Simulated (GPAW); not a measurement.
## Several settings converged on CaC2 (R-3m, 3 atoms in the cell)

```
CELL_PARAMETERS angstrom
      1.93468     1.11699     3.93410
     -1.93468     1.11699     3.93410
      0.00000    -2.23397     3.93410
ATOMIC_POSITIONS crystal
  Ca 0.00000 0.00000 0.00000
  C  0.55291 0.55291 0.55291
  C  0.44709 0.44709 0.44709
```

Base method: LDA (Perdew-Wang 92), GPAW PAW datasets LDA (gpaw-data 1.0.1) (plane waves; GPAW).

Base settings: mode = pw; ecut = 950 eV; xc = LDA; kpts = 3 3 3; mesh shift (steps) = 0 0 0; occupations.name = fermi-dirac; occupations.width = 0.05 eV; nbands = -6; convergence.bands = -4; symmetry.symmorphic = false.

The count of work is k-points × plane waves × bands × iterations; it is no time. 

**The force threshold of a relaxation**

On CaC2 (R3m, 3 atoms in the cell): one atom moved by 0.15 angstrom.

In this ladder: convergence.density = 1e-05 e/electron; optimizer = LBFGS.

The mesh stays at the base's, so the ladder's end is converged at best in this setting alone.

Only quantities that move along the ladder and can be compared are tabulated; the gap is left out on so coarse a mesh.

```tsv
fmax	largest force left (eV/Å)	relaxation steps
0.2 eV/Å	0.0404	3
0.1 eV/Å	0.0404	3
0.05 eV/Å	0.0404	3
0.03 eV/Å	0.0016	4
0.02 eV/Å	0.0016	4
0.01 eV/Å	0.0016	4
0.005 eV/Å	0.0016	4
0.002 eV/Å	0.0016	4
0.001 eV/Å	0.0006	5
```

Coarsest fmax that holds the largest force left within 0.02 eV/Å of the last step, with all finer ones: 0.03 eV/Å; the step before is off by 0.040 eV/Å.

**The size of the supercell around a displaced atom**

On CaC2 (R-3m, 6 atoms in the cell), and larger cells.

Steps: 2 x 1 x 1 supercell, one Ca atom moved by 0.02 angstrom along z; 2 x 2 x 1 supercell, one Ca atom moved by 0.02 angstrom along z; and so on up to 2 x 2 x 2. The mesh goes from 3 to 2 points along each doubled axis, which is less than in proportion: the sampling gets finer as the cell grows, so the changes below mix the effects of size and mesh.

Only quantities that move along the ladder and can be compared are tabulated.

```tsv
atoms	largest change of a force by the displacement (eV/Å)	count of work / last
6	0.0583	0.091
12	0.0611	0.33
24	0.0753	1.0
```

Smallest size that holds the largest change of a force by the displacement within 0.005 eV/Å: not settled: the last two steps still differ by 0.014 eV/Å, over half the tolerance, so the ladder does not show it.

On the base run: the starting cell comes from a database of computed structures (which also holds hypothetical and non-ambient phases and stackings), without a prior relaxation at this level. Its lattice was rescaled by up to half a per cent.
